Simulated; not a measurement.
# BaO₂ (I4/mmm, No. 139): properties by level of theory

```csv
level (code),equilibrium lattice constant a (Å),lattice parameter c (Å)
LDA,3.734,6.641
PBE,3.835,6.924
PBEsol,3.774,6.754
PBE-D3(BJ),3.808,6.848
PBE-D4,3.810,6.851
HSE06,3.805,6.861
```

The program's density-functional and Hartree–Fock values are scalar-relativistic unless marked +SOC, with PAW data made under PBE.

The computed numbers hold no vibrational or temperature effects.

The program is an electronic-structure code.
